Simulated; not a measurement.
Abridged output:

```
Relaxation: its limit of steps is 50 (relax.max_steps)
Pseudopotential: Pd, paw, valence charge 18
Crystal: 1 atoms, lattice volume = 15.079 Å³
Basis set: ecut = 420 eV, 297 PW (Γ), exchange–correlation on 40×40×40 points (8 copies of the dense FFT grid, shifted against one another)
Bands: 13, of which v1, the nominal top of the filled ones, is band 9 counted from 1 (8 counted from 0)
Symmetry: 2 space group operations
k-points: 12195 of 24389
Functional: x = pbe(κ = 0.804, μ = 0.2195149727645171), c = pbe(β = 0.06672455060314922)
SCF iter   1: F=—  HF=-6972.869251 eV  |F-HF|=—  |Δ(HF+E_count)|=         —  Δρ=3.86e-3  dr2=1.48e-3  ethr=1.77e-3  ⟨swp⟩=5.0  Hψ=925990  notcnv=0
SCF iter   2: F=—  HF=-6972.868988 eV  |F-HF|=—  |Δ(HF+E_count)|=   2.63e-4  Δρ=1.61e-3  dr2=1.55e-4  ethr=8.22e-6  ⟨swp⟩=1.1  Hψ=258659  notcnv=0
SCF 1 converged in 7 iterations: F = -6972.869087 eV  dr2 = 7.53e-12
relax step   1: F+E_penalty+E_count = -6972.86908716 eV  Δ(F+E_penalty+E_count) = +0.000e0 eV  max|allowed force component| = 0.000e0 eV/Å  Δτ_max = 0.0000 Å  (7 SCF iters, accepted)
SCF converged after 7 iterations
Free energy (F): -6972.869087 eV
Internal energy: -6972.807188 eV  (E = F + TS)
E sigma→0 (E₀):  -6972.838137 eV
Entropy (-TS):   -0.061900 eV (-61.900 meV/atom)
Fermi energy:    19.265044 eV
--- Forces (eV/Å), atoms counted from 1 ---
  atom   1  Pd     0.00000000     0.00000000     0.00000000
--- Stress (GPa, compression-positive) ---
        4.619440       3.941962      -2.698839
        3.941962       3.702083       1.254738
       -2.698839       1.254738       2.752795
  P = ⅓ Tr σ = 3.6914 GPa (36.914 kbar)
--- Relaxed structure (1 steps of the walk, 1 accepted, 0 SCFs on fresh bases) ---
  atoms:
    - { symbol: Pd, position: [0.0, 0.0, 0.0] }
```

**Question.** What was computed, and what are the main results?

**Answer.** Pd, 1 atom in the cell, with the program, PBE, PAW, cutoff 420 eV, scalar-relativistic without spin-orbit coupling. The last SCF converged to F = -6972.869087 eV, or -6972.8691 eV per atom, at a pressure of 3.69 GPa. The total energy compares only with runs of the same code, potentials and settings.

The cells carry an imposed strain or load. Whether these cells are dynamically stable was not tested. The final runs are not spin-polarised. The cell was made from Pd in the fcc (Cu type) structure (space group Fm-3m, No. 225) by this change: strain tensor (xx, yy, zz, yz, xz, xy) = (−1.66, −0.48, +0.43, −0.85, +1.66, −2.21) %.

Keys are those of the program.
